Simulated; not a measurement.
# What Ga → Ge does to GaN

The parent structure is GaN in the wurtzite structure (space group P6_3mc, No. 186; a = 3.183 Å, c = 5.184 Å).

Modification: every Ga is replaced by Ge; the structure is relaxed again.

Computed with DFT with r2SCAN, PAW potentials and a 500 eV plane-wave cutoff, spin-orbit coupling left out, earlier PAW set. k-mesh 17×17×7 (Γ-centred); smearing 0.05 eV (Fermi–Dirac), for the changed cell.

The density shrinks by 0.777 g/cm³ (6.11 g/cm³ → 5.34 g/cm³) and the c/a ratio goes up by 0.553, from 1.628 to 2.181. The shortest interatomic distance stays 1.946 Å and the band gap goes from 2.35 eV to zero.

Final structure:

```
CELL_PARAMETERS angstrom
      3.05652     0.00000     0.00000
     -1.52826     2.64702     0.00000
      0.00000     0.00000     6.66643
ATOMIC_POSITIONS crystal
  Ge 0.33333 0.66667 0.99887
  Ge 0.66667 0.33333 0.49887
  N  0.33333 0.66667 0.37593
  N  0.66667 0.33333 0.87593
```

Whether these cells are dynamically stable was not tested. As relaxed here, GeN is a hypothetical phase, not in the database extracts checked. All final runs are without spin polarisation. GeN changed shape or symmetry markedly on relaxing and may have left the parent's structure type.
